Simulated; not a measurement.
Base system: MoSe₂ in the 2H-MoS2 type structure (space group P6_3/mmc, No. 194; a = 3.2277 Å, c = 12.3457 Å; layered, stacked along the Cartesian z axis).

Perturbation: Te takes the place of Se on all its sites, then cell and atoms are relaxed.

Levels (PAW, earlier PAW set): PBEsol-D3(BJ) (420 eV, scalar-relativistic without spin-orbit coupling); r2SCAN (500 eV, without spin-orbit coupling); HSE06 (420 eV, no spin-orbit coupling); PBEsol+SOC (420 eV, spin-orbit coupling included).

One geometry, relaxed with PBEsol-D3(BJ), under each level:

```tsv
level	band gap	lowest conduction level above the VBM at special points
PBEsol-D3(BJ)	0.33 eV	K 0.54 eV; H 0.94 eV; M 1.20 eV; L 1.23 eV
r2SCAN	0.54 eV	K 0.76 eV; H 1.12 eV; M 1.37 eV; L 1.40 eV
HSE06	0.80 eV	K 1.03 eV; H 1.48 eV; M 1.77 eV; Γ 3.51 eV
PBEsol+SOC	0.39 eV	K 0.58 eV; H 0.97 eV; M 1.24 eV; L 1.27 eV
```

Single points use the geometry relaxed with PBEsol-D3(BJ). HSE06 gaps are upper bounds (no full band path). Differences between runs with and without spin-orbit coupling are approximate. With Te present, leaving out spin-orbit coupling can change the band edges. Whether these cells are dynamically stable was not tested.
